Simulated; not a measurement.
## Rock-salt LaSe

All values below come from r²SCAN-D4 (plane waves, PAW).

Run with plane-wave cutoff 560 eV, 16×16×16 k mesh, Fermi–Dirac smearing 0.05 eV, scalar-relativistic PAW data made under PBE.

Cell (relaxed at this level):

```xyz
2
Lattice="0.0000 3.0443 3.0443 3.0443 0.0000 3.0443 3.0443 3.0443 0.0000" Properties=species:S:1:pos:R:3 pbc="T T T"
La     0.0000     0.0000     0.0000
Se     3.0443     3.0443     3.0443
```

```json
{
 "bulk_modulus": "74.2 GPa",
 "band_gap": "zero (no gap)",
 "pressure derivative B′ of the bulk modulus": "4.5"
}
```

Spin–orbit coupling is not included; it can open a gap where bands touch, and shift volumes and moduli.

The computed numbers hold no vibrational or temperature effects.

Cost on a shared machine: very roughly 3 core-minutes.
